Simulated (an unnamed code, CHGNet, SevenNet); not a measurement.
Y2C (R-3m, No. 166): properties by level of theory

| level (code) | equilibrium lattice constant a (Å) | c axis length (Å) |
|---|---|---|
| CHGNet 0.3.0 | 3.614 | … |
| CHGNet-r²SCAN | 3.622 | … |
| SevenNet-0 | … | … |
| SevenNet-l3i5 | 3.615 | 18.394 |
| PBE-D3(BJ) (unnamed code) | 3.575 | 18.131 |
| r²SCAN (unnamed code) | 3.618 | 18.391 |

Q: Some entries are withheld; supply them.

A: 
- CHGNet 0.3.0, c axis length (Å): 18.873
- CHGNet-r²SCAN, c axis length (Å): 18.979
- SevenNet-0, equilibrium lattice constant a (Å): 3.604
- SevenNet-0, c axis length (Å): 18.649

The unnamed code's density-functional and Hartree–Fock values are scalar-relativistic unless marked +SOC, with PAW data made under PBE.

The unnamed code is an electronic-structure program.
